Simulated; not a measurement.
Start of a relaxation of BP-ML on BP-ML on BP-ML on BP-ML (BP-ML is planar boron phosphide; facing P atop P, which symmetry holds and which is mostly a maximum against sliding; BP-ML a predicted or substrate-bound sheet, here free):

```xyz
8
Lattice="3.2058 0.0000 0.0000 -1.6029 2.7763 0.0000 0.0000 0.0000 28.0500" Properties=species:S:1:pos:R:3 pbc="T T T"
B      0.0000     1.8509     9.0000
P      1.6029     0.9254     9.0000
B      0.0000     0.0000    12.3500
P      1.6029     0.9254    12.3500
B      0.0000     1.8509    15.7000
P      1.6029     0.9254    15.7000
B      0.0000     0.0000    19.0500
P      1.6029     0.9254    19.0500
```

All values below come from PBE+D3(BJ) (plane waves to 420 eV, PAW). Scalar-relativistic, without spin–orbit coupling. Its k-point mesh 12×12×1, Fermi–Dirac width 0.01 eV. A dipole correction is on.

Held fixed: the whole cell; free forces relaxed under 0.012 eV/Å.

Problem. What does it relax into, and how much energy is released?

Solution. The energy falls by 0.057 eV, and the end has space group P-3m1, which the start had and the run cannot lower; the largest move of an atom within the cell is 0.452 Å (B7).

```xyz
8
Lattice="3.2058 0.0000 0.0000 -1.6029 2.7763 0.0000 0.0000 0.0000 28.0500" Properties=species:S:1:pos:R:3 pbc="T T T"
B      0.0000     1.8509     8.5482
P      1.6029     0.9254     8.5624
B      0.0000     0.0000    12.2237
P      1.6029     0.9254    12.2295
B      0.0000     1.8509    15.8263
P      1.6029     0.9254    15.8205
B      0.0000     0.0000    19.5018
P      1.6029     0.9254    19.4876
```
